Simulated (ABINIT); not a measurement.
Worked example: relaxation of the atoms of NaCl (rock salt with one atom displaced, which lowers the symmetry to I4mm; 2 atoms in the cell) in ABINIT.

Method of the run: PBE, norm-conserving pseudopotentials (PseudoDojo nc-sr-05 PBE standard) (plane waves; ABINIT).

Input:

```
# NaCl, PseudoDojo nc-sr-05 PBE standard
pp_dirpath "./"
pseudos "Na.upf, Cl.upf"
acell 3*1.0
rprim
         0.0000000000    5.3450147545    5.3450147545
         5.3450147545    0.0000000000    5.3450147545
         5.3450147545    5.3450147545    0.0000000000
natom 2
ntypat 2
znucl 11 17
typat 1 2
xcart
         5.3450147545    5.3450147545    0.2834568225
         5.3450147545    5.3450147545    5.3450147545
ecut 44
occopt 3
tsmear 0.01 eV
nband 13
kptopt 1
ngkpt 5 5 5
nshiftk 1
shiftk 0 0 0
nstep 50
tolvrs 1.0e-11
ionmov 2
ntime 40
tolmxf 0.000972
prtwf 0
prtden 0
```

Log, with long lists cut:

```
--- !BeginCycle
solver: {iscf: 7, nstep: 50, nline: 4, wfoptalg: 0, }
tolerances: {tolvrs: 1.00E-11, }
...

     iter   Etot(hartree)      deltaE(h)  residm     vres2
 ETOT  1  -62.211905293862    -6.221E+01 7.659E-02 1.454E+02
 ETOT  2  -62.244526482558    -3.262E-02 2.968E-03 1.419E+01
 ETOT  3  -62.245857404318    -1.331E-03 3.194E-04 6.479E-01
 ETOT  4  -62.245873169479    -1.577E-05 5.979E-04 5.606E-02
 ETOT  5  -62.245874343706    -1.174E-06 9.866E-05 2.407E-03
   [... 2 lines left out ...]
 ETOT  8  -62.245874814168    -1.798E-11 3.104E-05 2.892E-08
 ETOT  9  -62.245874814172    -3.773E-12 5.042E-06 1.162E-09
 ETOT 10  -62.245874814170     1.840E-12 1.080E-05 7.231E-11
 ETOT 11  -62.245874814170     3.268E-13 4.963E-06 6.802E-12
 At SCF step   11       vres2   =  6.80E-12 < tolvrs=  1.00E-11 =>converged.

 Cartesian components of stress tensor (hartree/bohr^3)
  sigma(1 1)= -1.64185452E-05  sigma(3 2)=  0.00000000E+00
  sigma(2 2)= -1.64185452E-05  sigma(3 1)=  0.00000000E+00
  sigma(3 3)= -4.63969481E-05  sigma(2 1)=  0.00000000E+00

---OUTPUT-----------------------------------------------------------------------

 Cartesian coordinates (xcart) [bohr]
  5.34501475450000E+00  5.34501475450000E+00  2.83456822500000E-01
  5.34501475450000E+00  5.34501475450000E+00  5.34501475450000E+00
 Reduced coordinates (xred)
  2.65160000036816E-02  2.65160000036816E-02  9.73483999996318E-01
  5.00000000000000E-01  5.00000000000000E-01  5.00000000000000E-01
 Cartesian forces (fcart) [Ha/bohr]; max,rms= 4.31155E-03 2.48928E-03 (free atoms)
   [... lines left out ...]
 At Broyd/MD step   3, gradients are converged :
 Fermi (or HOMO) energy (hartree) =   0.08504   Average Vxc (hartree)=  -0.30003
total_energy        : -6.22464404054803E+01
   [... lines left out ...]
...

     1       -0.011971132399     -0.011971132399      0.011971132399
     2        0.011971132399      0.011971132399     -0.011971132399

-Cartesian components of stress tensor (GPa)         [Pressure=  5.3675E-01 GPa]
- sigma(1 1)= -5.34265073E-01  sigma(3 2)=  0.00000000E+00
- sigma(2 2)= -5.34265073E-01  sigma(3 1)=  0.00000000E+00
- sigma(3 3)= -5.41732198E-01  sigma(2 1)=  0.00000000E+00

 Calculation completed.
```

The run converged. 

Summary of the result:
- Free energy E − TS: -1693.81 eV
- Top of the valence band (on the code's own zero): -0.65 eV
- Gap on the k-point mesh: 5.07 eV
- Pressure: 0.54 GPa
- Largest force (vector length): 0.016 eV/Å
- Relaxation steps: 3

The starting cell has typed, rounded lattice constants, without a prior relaxation at this level. Its lattice was rescaled by up to half a per cent. For this run, on top of that: one atom moved by 0.15 angstrom. The cell was held fixed. The symmetry of the start lets the atoms go back to their rock-salt sites, and the run stops close to them, once the forces are below the threshold.

Cost on one core of a shared machine: roughly 3 min.
